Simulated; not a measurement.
## Defect calculation: Ta on the N site (Ta_N) in epsilon TaN

Method: PBE, PAW (plane waves to 420 eV). Set-up: 72-site cell; 4×4×4 Γ-centred k-points; start: the N site; no spin–orbit coupling; finite-size errors of tenths of an eV; the relaxation kept the symmetry of the starting site; flagged in the runs: a host that isn't quite at rest in this cell.

Neighbours after relaxation, in Å: of the Ta atom: N 2.26, N 2.26, Ta 2.42, Ta 2.42, Ta 2.42, Ta 2.42, Ta 2.59.

Formation energies E_f are those of the neutral cell. Chemical conditions: N-richest allowed (Δμ(N) = -0.67 eV, Δμ(Ta) = -1.66 eV, bounded by Ta3N5 (Cmcm); only phases computed here count, gases as isolated molecules at 0 K); Ta-richest allowed (Δμ(N) = -1.91 eV, Δμ(Ta) = -0.41 eV, bounded by Ta2N (P-31m); only phases computed here count, gases as isolated molecules at 0 K). Reference phases: N: N2 molecule in a box, Ta: bcc Ta.

| charge | moment (μB) | point group | largest move off a lattice site (Å) | E_f, N-richest allowed (eV) | E_f, Ta-richest allowed (eV) |
|---|---|---|---|---|---|
| 0 | not spin-polarised | C2v | 0.76 | 13.39 | 10.89 |

Point groups are those of the whole cell at tolerances of 0.03 and 0.1 Å ("near" where only the looser one holds); none is given for unsettled states.

Flagged in the runs: a host that isn't quite at rest in this cell.

All states together cost around 2.5 core-hours (rough).
